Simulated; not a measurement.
**Predicting one run from its neighbours: the energy against the cutoff, MgO (I4mm, 2 atoms in the cell)**

```yaml
crystal:
  lattice:
    - [0.00000, 2.09869, 2.09869]
    - [2.09869, 0.00000, 2.09869]
    - [2.09869, 2.09869, 0.00000]
  atoms:
    - { symbol: Mg, position: [0.01191, 0.01191, 0.98809] }
    - { symbol: O, position: [0.50000, 0.50000, 0.50000] }
```

Level of theory: PBE (plane waves, PAW).

Base settings: basis.ecutwfc = 420 eV; kpoints.mp_grid.grid = 10 10 10; hamiltonian.xc = pbe; hamiltonian.pseudopotentials = {kind: paw} (the program's default PAW files); scf.occupations.method = fermi_dirac; scf.occupations.width = 0.02 eV.

The last step of the ladder, which sets the zero, is basis.ecutwfc = 1010 eV.

The starting cell has typed, rounded lattice constants, without a prior relaxation at this level. Its lattice was rescaled by up to half a per cent. One atom was moved a little off its site on purpose.

An empirical form for the window shown: the miss falls exponentially with the largest wave vector, which goes as √cutoff: ln(ΔF) = a + b·√cutoff.

```
basis.ecutwfc  √cutoff (√eV)  F less the last step's (meV/atom)  ln of it
-------------  -------------  ---------------------------------  --------
250 eV                15.811                            1039.31     6.946
295 eV                17.176                             284.98     5.652
335 eV                18.303                              75.92     4.330
380 eV                19.494                                  ?         ?
420 eV                20.494                               3.52     1.258
```

Problem. Fit the line to the 4 rows given and predict the withheld one.

Solution. Means: x̄ = 17.946, ȳ = 4.5465. Σ(x − x̄)(y − ȳ) = -14.43 and Σ(x − x̄)² = 11.77, so b = -1.226 and a = ȳ − b·x̄ = 26.548; ΔF halves for each 0.57 in √cutoff. The largest residual of the fitted rows is 0.22. At x = 19.494 the line gives 2.648, that is 14.1 meV/atom. The run gave 15.66 meV/atom, a miss of 1.56 meV/atom (10 %). The table is a window of a longer ladder. The rows were chosen because the form fits them, the withheld one included, so this shows the method and is no test of the form.

Left out of this page: 11 runs of the series outside the window shown, repeating another row's setting, or not comparable.

Keys are those of the program.
